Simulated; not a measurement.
**Element substitutions in Ni3N**

The reference is Ni3N (space group P6_322, No. 182; non-magnetic; a cell from a computed database, its experimental status unchecked).

```
CELL_PARAMETERS angstrom
      4.54592     0.00000     0.00000
     -2.27296     3.93689     0.00000
      0.00000     0.00000     4.24016
ATOMIC_POSITIONS crystal
  Ni 0.00000 0.67084 0.50000
  Ni 0.32916 0.00000 0.00000
  Ni 0.32916 0.32916 0.50000
  Ni 0.00000 0.32916 0.00000
  Ni 0.67084 0.00000 0.50000
  Ni 0.67084 0.67084 0.00000
  N  0.66667 0.33333 0.75000
  N  0.33333 0.66667 0.25000
```

Each row replaces one element on all its sites; cell and atoms are relaxed.

All numbers come from PBEsol, spin-orbit coupling left out.

```json
[
 {"change": "base", "lattice parameter a": "4.546 Å", "c/a ratio": "0.933"},
 {"change": "Ni → Si", "lattice parameter a": "5.235 Å", "c/a ratio": "0.781"},
 {"change": "N → P", "lattice parameter a": "5.208 Å", "c/a ratio": "0.778"},
 {"change": "Ni → Nb", "lattice parameter a": "5.237 Å", "c/a ratio": "0.943"}
]
```

Whether these cells are dynamically stable was not tested. As relaxed here, Si3N, Ni3P and Nb3N are hypothetical phases, not in the database extracts checked. Starting moments died away, wholly or in part, for the base and N → P; another magnetic solution may exist. All final runs are without spin polarisation. Si3N has a high density of states at the Fermi level and may be magnetic at this level.
